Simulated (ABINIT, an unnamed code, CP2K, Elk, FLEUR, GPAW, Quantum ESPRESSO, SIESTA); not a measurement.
**TlBr (Pm-3m, 2 atoms in the cell) computed with different codes at matched settings**

Self-consistent single point.

```xyz
2
Lattice="3.9900 0.0000 0.0000 0.0000 3.9900 0.0000 0.0000 0.0000 3.9900" Properties=species:S:1:pos:R:3 pbc="T T T"
Tl     0.0000     0.0000     0.0000
Br     1.9950     1.9950     1.9950
```

All programs got the same cell, k-point mesh and kind of occupations (in the unnamed code's words: kpoints.mp_grid.grid = 8 8 8; scf.occupations.method = fermi_dirac; scf.occupations.width = 0.02 eV); potentials, basis and cutoffs are each program's usual ones.

```
code                                                                                                                                model  pressure (GPa)  gap on the mesh (eV)  k-points           cutoff
----------------  -----------------------------------------------------------------------------------------------------------------------  --------------  --------------------  --------  ---------------
SIESTA            GGA PBE, numerical atomic orbitals DZP, PseudoDojo PBE standard norm-conserving potentials (rewritten from UPF to PSML)            0.38                 1.939       296      grid 350 Ry
GPAW                                                                                         PBE, GPAW PAW datasets PBE (gpaw-data 1.0.1)            0.96                 1.830        35           600 eV
Elk                                        PBE, all-electron FP-LAPW, Elk's shipped species files, APW+lo basis with extra local orbitals               –                 1.867        35       rgkmax 7.5
Quantum ESPRESSO                                                                                PBE, PSlibrary PAW (PBE) pseudopotentials            0.44                 1.882        35            55 Ry
unnamed                                                                                                            PBE, default PAW files            1.01                 1.876        35          default
FLEUR                                                                        PBE, all-electron FLAPW (FLEUR), scalar-relativistic valence               –                 1.932        35  Kmax 3.8 1/bohr
ABINIT                                                           PBE, norm-conserving pseudopotentials (PseudoDojo nc-sr-05 PBE standard)            0.97                 1.884        35            30 Ha
CP2K                                                              PBE, GPW, DZVP-MOLOPT-PBE-GTH basis, GTH-PBE potentials (POTENTIAL_UZH)            1.27                 1.826       260      grid 500 Ry
```

A dash marks a value that a program does not give, or that is left out as unsure.

Gaps are read on the mesh.

The spread over the programs that give each value: pressure within 0.89 GPa; gap on the mesh within 0.113 eV.

The starting cell has typed, rounded lattice constants, without a prior relaxation at this level. On the unnamed code's run: Spin-orbit coupling is off.

Why do the programs differ, and what cannot be compared?

Differences of this kind can come from the potentials, where these differ, and from what each basis and cutoff leave unconverged. The zero of total energies and Fermi levels follows the potentials and each program's conventions, so they are not compared here. SIESTA and CP2K use small atom-centred bases, whose incompleteness enters pressures, forces and empty levels differently from a plane-wave cutoff. Elk and FLEUR treat all electrons, but the usual bases taken here (sphere radii, linearisation, local orbitals, empty states) were not tested for convergence, so the values are no reference for the others. The unnamed code's pressure is given at a fixed set of plane waves, as the other plane-wave codes print theirs. The programs reduce the same mesh by symmetry to different extents, which changes the work and not the result.

The unnamed code is a quantum-chemistry and plane-wave program.

Keys are those of the unnamed code.
